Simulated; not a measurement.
Starting structure for the (115) surface of silicon, 2 pairs of surface atoms bonded, C on one of 6 surface atoms, H on every dangling bond (bottom of the slab: built like the top, H on every dangling bond, free).

```
CELL_PARAMETERS angstrom
      7.73575     0.00000     0.00000
      1.93394    10.04903     0.00000
      0.00000     0.00000    31.50000
ATOMIC_POSITIONS crystal
  Si 0.10077 0.00000 0.30366
  Si 0.39923 0.00000 0.30366
  Si 0.44444 0.22222 0.32873
  Si 0.94444 0.22222 0.32873
  Si 0.19336 0.62963 0.33708
  Si 0.49182 0.62963 0.33708
  Si 0.53704 0.85185 0.36215
  Si 0.03704 0.85185 0.36215
  Si 0.18519 0.25926 0.37050
  Si 0.68519 0.25926 0.37050
  Si 0.62963 0.48148 0.39557
  Si 0.12963 0.48148 0.39557
  Si 0.27778 0.88889 0.40392
  Si 0.77778 0.88889 0.40392
  Si 0.72222 0.11111 0.42898
  Si 0.22222 0.11111 0.42898
  Si 0.37037 0.51852 0.43734
  Si 0.87037 0.51852 0.43734
  Si 0.81481 0.74074 0.46240
  Si 0.31481 0.74074 0.46240
  Si 0.46296 0.14815 0.47076
  Si 0.96296 0.14815 0.47076
  Si 0.90741 0.37037 0.49582
  Si 0.40741 0.37037 0.49582
  Si 0.55556 0.77778 0.50418
  Si 0.05556 0.77778 0.50418
  Si 0.00000 0.00000 0.52924
  Si 0.50000 0.00000 0.52924
  Si 0.64815 0.40741 0.53760
  Si 0.14815 0.40741 0.53760
  Si 0.09259 0.62963 0.56266
  Si 0.59259 0.62963 0.56266
  Si 0.74074 0.03704 0.57102
  Si 0.24074 0.03704 0.57102
  Si 0.18519 0.25926 0.59608
  Si 0.68519 0.25926 0.59608
  Si 0.83333 0.66667 0.60443
  Si 0.33333 0.66667 0.60443
  Si 0.27778 0.88889 0.62950
  Si 0.77778 0.88889 0.62950
  Si 0.92593 0.29630 0.63785
  Si 0.42593 0.29630 0.63785
  C  0.26960 0.51852 0.66292
  Si 0.97114 0.51852 0.66292
  Si 0.01852 0.92593 0.67127
  Si 0.51852 0.92593 0.67127
  Si 0.36219 0.14815 0.69634
  Si 0.06373 0.14815 0.69634
  H  0.05354 0.97582 0.25920
  H  0.45856 0.97582 0.25920
  H  0.42130 0.31479 0.29218
  H  0.92130 0.31479 0.29218
  H  0.14613 0.60545 0.29262
  H  0.55115 0.60545 0.29262
  H  0.30566 0.53698 0.69686
  H  0.91182 0.54270 0.70738
  H  0.04166 0.83336 0.70782
  H  0.54166 0.83336 0.70782
  H  0.40943 0.17233 0.74080
  H  0.00441 0.17233 0.74080
```

Method: PBE (plane waves to 420 eV, PAW).

Slab: 60 atoms, 15.2 Å thick at the start with caps and adatoms; k 4x3x1, smearing 0.025 eV, dipole-corrected; 8 atoms held, the rest relaxed; no symmetry held; no spin, no spin-orbit, no U. Held atoms (counted from 1): 21, 22, 23, 24, 25, 26, 27, 28.

Problem. Which atoms move most when this structure relaxes, how far, and what energy is gained?

Solution. the energy falls by 4.11 eV; 2 C–Si bonds formed. In PBE it is, or lies within 0.01 eV a 1x1 cell of, the lowest of the 2 structures of its composition computed so far; subsurface sites and larger cells were not tried. Moves over a fifth of the largest (Å, atoms counted from 1):

```csv
atom,Δx,Δy,Δz
H56,0.58,0.04,-0.25
H55,0.12,-0.05,-0.60
C43,0.05,-0.13,-0.53
Si44,0.37,-0.05,-0.30
H59,0.21,0.20,-0.28
Si42,-0.20,0.25,-0.11
H58,-0.02,0.31,0.08
H60,-0.14,0.19,-0.21
H49,-0.20,-0.11,0.20
Si47,0.07,0.14,-0.25
H53,-0.20,-0.10,0.20
Si38,-0.12,-0.25,0.03
H50,0.15,-0.13,0.18
H54,0.13,-0.07,0.15
Si35,-0.02,-0.11,-0.17
Si39,-0.02,-0.20,0.00
Si48,-0.03,0.05,-0.17
Si1,-0.06,0.03,0.15
Si5,-0.06,0.04,0.15
Si36,-0.01,0.13,0.12
Si41,0.15,0.07,-0.03
Si46,-0.07,0.14,-0.07
H57,0.02,0.14,0.07
Si34,0.00,-0.15,0.00
Si2,0.05,0.01,0.13
Si6,0.05,0.02,0.12
```

Path of the relaxation:

```tsv
step	E − E_final (eV)	largest force component (eV/Å)
1	4.109	1.876
2	1.421	1.196
3	0.362	0.631
4	0.062	0.255
5	0.005	0.093
6	0.000	0.031
7	0.000	0.010
```
